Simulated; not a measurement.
Response to strain in Lu

Take Lu in the hcp (Mg type) structure (space group P6_3/mmc, No. 194; a = 3.506 Å, c = 5.482 Å; relaxed with 0.1 eV smearing) as the base. Axes: x lies along a and z along c of the hexagonal cell.

Strains are applied to the cell and any free atomic positions relax; under biaxial strain the out-of-plane vector relaxes too.

The values are results of PBE, no SOC, not measurements.

Notes on the quantities. in-plane stress: mean in-plane stress (compression positive).

```json
[
 {"case": "biaxial strain −2.50 %, plane normal [001], relaxed out of plane", "in-plane stress": "+2.9 GPa", "out-of-plane strain": "+1.29 %"},
 {"case": "biaxial strain −1.50 %, plane normal [001], relaxed out of plane", "in-plane stress": "+1.7 GPa", "out-of-plane strain": "+0.75 %"},
 {"case": "biaxial strain −0.50 %, plane normal [001], relaxed out of plane", "in-plane stress": "+0.5 GPa", "out-of-plane strain": "+0.25 %"},
 {"case": "biaxial strain +0.50 %, plane normal [001], relaxed out of plane", "in-plane stress": "-0.5 GPa", "out-of-plane strain": "-0.23 %"},
 {"case": "biaxial strain +1.00 %, plane normal [001], relaxed out of plane", "in-plane stress": "-1.0 GPa", "out-of-plane strain": "-0.46 %"},
 {"case": "biaxial strain +1.50 %, plane normal [001], relaxed out of plane", "in-plane stress": "-1.5 GPa", "out-of-plane strain": "-0.68 %"},
 {"case": "biaxial strain +2.00 %, plane normal [001], relaxed out of plane", "in-plane stress": "-2.0 GPa", "out-of-plane strain": "-0.90 %"},
 {"case": "biaxial strain +2.50 %, plane normal [001], relaxed out of plane", "in-plane stress": "(withheld)", "out-of-plane strain": "(withheld)"},
 {"case": "biaxial strain +3.00 %, plane normal [001], relaxed out of plane", "in-plane stress": "-2.9 GPa", "out-of-plane strain": "-1.32 %"}
]
```

### Question
Fill in the withheld entries from the trend.

### Answer

- biaxial strain +2.50 %, plane normal [001], relaxed out of plane, in-plane stress: -2.5 GPa
- biaxial strain +2.50 %, plane normal [001], relaxed out of plane, out-of-plane strain: -1.11 %

Whether these cells are dynamically stable was not tested.
